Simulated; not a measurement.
Take Cu in the fcc (Cu type) structure (space group Fm-3m, No. 225; a = 3.629 Å; relaxed with 0.1 eV smearing) as the base. Axes: x, y, z lie along the cube axes.

Level of theory: PBE, PAW, cutoff 420 eV, without spin-orbit coupling, earlier PAW set.

Strains are applied to the cell and any free atomic positions relax; under biaxial strain the out-of-plane vector relaxes too.

One change was made to it. Results:

The energy rises by 1.3 meV/atom; the shortest interatomic distance falls by 0.026 Å, from 2.566 Å to 2.540 Å.

Question: Which change produced these results?
A. biaxial strain +1.64 %, plane normal [110], relaxed out of plane
B. isotropic strain +3.29 %
C. strain tensor (xx, yy, zz, yz, xz, xy) = (−1.34, +0.21, +0.53, −0.42, +0.63, +0.27) %

Answer: C, strain tensor (xx, yy, zz, yz, xz, xy) = (−1.34, +0.21, +0.53, −0.42, +0.63, +0.27) %. For comparison, the energy relative to the base in the other runs: isotropic strain +3.29 % gives +45 meV/atom; biaxial strain +1.64 %, plane normal [110], relaxed out of plane gives +4.7 meV/atom.

A biaxial case was relaxed in a doubled cell and then solved in the primitive one. No phonon test of stability was made. The final runs are not spin-polarised.
